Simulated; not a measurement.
## Step by step: surface energy of the Si(110) slab with 4 H, the mean of its two faces, with the listed reservoirs for the atoms in excess

We look at the surface energy of the Si(110) slab with 4 H, the mean of its two faces, with the listed reservoirs for the atoms in excess. Reaction: 16 Si (diamond) + 2 H2 (gas) → cell A.

A: a slab of Si (diamond, Fd-3m) cut along (110), 20 atoms, rectangular cell of 3.87 × 5.47 Å (21.2 Å²), symmetry Pmna, 15.9 Å thick under 16 Å of vacuum, in-plane vectors held at the crystal's; planes from bottom to top: H2 | Si2 × 8 | H2; added, foreign or displaced atoms, above the top plane and below the bottom plane: four times H bound to 1 Si at 1.50 Å; spin state with PBE: run without spin.

The program with PAW potentials; structures come from PBE relaxations, nuclei static, no net charge. The program runs with its default PAW set. Other levels take these structures. The lattices are those relaxed with PBE, so at other levels the solids can be strained, which adds to the spread. Larger cells are relaxed from a start prepared with the learned potential CHGNet till forces fall under 0.03 eV/Å, which some starts already meet. A dispersion term (D3(BJ), or D4 for r2SCAN) was computed beside these levels and is taken off wherever the name lacks it. Cell A has symmetry Pmna and got no random move, so less symmetric positions, which may lie lower, weren't tried.

Total energies of the cells in eV, at zero smearing width. They compare only within one column; the weights balance every element.

```json
[
 {"cell": "A: Si(110) slab with 4 H", "atoms": "20", "weight": "+1", "r2SCAN": "-10288.43515", "r2SCAN+D4": "-10290.09386"},
 {"cell": "Si (diamond)", "atoms": "2", "weight": "−8", "r2SCAN": "-1278.13035", "r2SCAN+D4": "-1278.36432"},
 {"cell": "H2 (gas)", "atoms": "2", "weight": "−2", "r2SCAN": "-31.88989", "r2SCAN+D4": "-31.89041"}
]
```

r2SCAN: (-10288.43515) − 8 × (-1278.13035) − 2 × (-31.88989) = 0.3874 eV; dividing by 2 × 21.157 Å² and converting at 16.022 J/m² per eV/Å² gives 0.15 J/m².

r2SCAN+D4: (-10290.09386) − 8 × (-1278.36432) − 2 × (-31.89041) = 0.6015 eV; dividing by 2 × 21.157 Å² and converting at 16.022 J/m² per eV/Å² gives 0.23 J/m².
